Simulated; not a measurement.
The reference is Al in the fcc (Cu type) structure (space group Fm-3m, No. 225; a = 3.992 Å; relaxed with 0.1 eV smearing). Axes: x, y, z lie along the cube axes.

The values are results of r2SCAN, spin-orbit coupling left out, earlier PAW set, not measurements.

Before the change:

```
Quantity                         Value
-----------------------------  -------
Pressure                       0.0 GPa
Shortest interatomic distance  2.823 Å
```

Modification: biaxial strain −0.47 %, plane normal [001], relaxed out of plane (Cartesian); in-plane vectors clamped, the third vector and the atoms free.

Problem. What does the calculation give for the pressure after the change?

Solution. The pressure (mean of the normal stresses, compression positive) goes from zero to 0.4 GPa.

Problem. Estimate the effect on the energy relative to the base.

Solution. The energy is nearly the same.

Problem. How does this affect the out-of-plane strain?

Solution. The out-of-plane strain is +0.52 %.

Problem. How does this affect the shortest interatomic distance?

Solution. The shortest interatomic distance decreases by 0.013 Å, from 2.823 Å to 2.810 Å.

Stability against distortions was not tested.
